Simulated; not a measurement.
# PtSe2: response to strain

The reference is PtSe₂ in the CdI2 type structure (space group P-3m1, No. 164; layered; relaxed with 0.1 eV smearing).

```
CELL_PARAMETERS angstrom
      3.73853     0.00000     0.00000
     -1.86927     3.23766     0.00000
      0.00000     0.00000     4.63504
ATOMIC_POSITIONS crystal
  Pt 0.00000 0.00000 0.00000
  Se 0.33333 0.66667 0.27201
  Se 0.66667 0.33333 0.72799
```

Strains are applied to the cell and any free atomic positions relax.

The values are results of PBEsol-D3(BJ), no spin-orbit coupling, not measurements.

Notes on the quantities. energy relative to the base: free energy F.

| case | volume per atom | energy relative to the base |
|---|---|---|
| base | 18.70 Å³ | 0 meV/atom |
| isotropic strain −3.00 % | 17.07 Å³ | +54 meV/atom |
| isotropic strain −2.50 % | 17.33 Å³ | +37 meV/atom |
| isotropic strain −0.50 % | 18.42 Å³ | +1.4 meV/atom |
| isotropic strain +0.50 % | 18.98 Å³ | +1.3 meV/atom |
| isotropic strain +1.00 % | 19.27 Å³ | +5.1 meV/atom |
| isotropic strain +1.50 % | 19.56 Å³ | +11 meV/atom |
| isotropic strain +2.00 % | 19.85 Å³ | +19 meV/atom |
| isotropic strain +2.50 % | 20.14 Å³ | ___ |
| isotropic strain +3.00 % | 20.44 Å³ | +42 meV/atom |

Some entries are withheld; estimate them.


- isotropic strain +2.50 %, energy relative to the base: +30 meV/atom

No phonon test of stability was made. The final runs are not spin-polarised.
